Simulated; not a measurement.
The complex C vacancy + 1 H in 3C silicon carbide (the C site; 1 H on the vacancy's neighbours) and its isolated parts, with the Fermi level 0.70 eV above the valence-band maximum, each in its stable bound charge state.

These are PBE, PAW (plane waves to 420 eV) values and carry that method's errors. Cell and caveats: 64-site cell; 2×2×2 shifted k-points; host gap 1.37 eV; charged states image-corrected; finite-size errors of tenths of an eV.

```tsv
defect	charge	E_f, elements as references (eV)
C vacancy	+2	3.23
H interstitial [set in the void with 4Si nearest, relaxed to a C neighbour, C–H 1.12 Å]	+1	1.75
C vacancy + 1 H	+1	3.82
```

Binding energy, the parts less the complex: 3.23 + 1.75 − (3.82) = 1.16 eV, bound. The charge changes by −2 on pairing, so the value moves with the Fermi level.
